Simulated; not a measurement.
In on the Al site (In_Al) (fcc Al host)

Method: PBE, PAW (plane waves to 420 eV). Details: 108-site cell; 4×4×4 shifted k-points; start: the Al site; no spin–orbit coupling; energies good to tenths of an eV; the relaxation kept the symmetry of the starting site.

Neighbours after relaxation, in Å: of the In atom: Al 2.94, Al 2.94, Al 2.94, Al 2.94, Al 2.94, Al 2.94, Al 2.94, Al 2.94 (the shell may go on).

Formation energies E_f are those of the neutral cell. Chemical conditions: host crystal and elements as references (Δμ(Al) = 0.00 eV, Δμ(In) = 0.00 eV; In taken from its element, since no compound that bounds it was computed at this level; only phases computed here count, gases as isolated molecules at 0 K). Reference phases: Al: fcc Al, In: tetragonal indium.

```
charge         moment (μB)  point group  largest move off a lattice site (Å)  E_f, host crystal and elements as references (eV)
------  ------------------  -----------  -----------------------------------  -------------------------------------------------
0       not spin-polarised           Oh                                 0.08                                               0.79
```

Point groups are those of the whole cell at tolerances of 0.03 and 0.1 Å ("near" where only the looser one holds); none is given for unsettled states.

All states together cost around 5 core-minutes (rough).
